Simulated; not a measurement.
Functionals compared on Cl on the (100) surface of germanium (p(2x2) alternately buckled dimers; a constructed slab, bottom: dihydride, held), one in a cell of 66 Å², started at the site 'bridge Ge-Ge (span 4.1 Å)', in the program (plane waves, PAW). The structure was relaxed with PBE; the other rows are single points on it, each with its references at the same level. Cutoff 420 eV.

Model: 41-atom slab, 11.3 Å thick at the start with caps and adatoms under the adsorbate (thin: gaps and levels are the slab's own), 3x3x1 mesh, Fermi-Dirac 0.01 eV, dipole correction, 24 atoms held, the rest relaxed; no symmetry held; spin-polarised, no spin-orbit, no U, no dispersion correction. The slab shows no gap over 0.04 eV on its mesh. The starting moment vanished. The Cl left the bridge site, moving 2.3 Å sideways, and at the end it is bonded to a single Ge atom at 2.23 Å. In PBE it is, or lies within 0.03 eV of, the lowest of the starts that converged. These notes are the PBE run's. RPBE: The program's check for a lower electronic state was not made. Adsorption energies are against ½ Cl2(g). A negative adsorption energy means that the adsorbate is more stable on the surface than in its reference.

```
functional  adsorption energy (eV)  work function of the top face (eV)  rough cost of the single point
----------  ----------------------  ----------------------------------  ------------------------------
PBE                          -1.79                                5.51                               –
RPBE                             …                                   …  around 11 core-minutes (rough)
```

Q: Fill in the missing entries.

A: 
- RPBE, adsorption energy (eV): -1.75
- RPBE, work function of the top face (eV): 5.45

The program is an electronic-structure code.
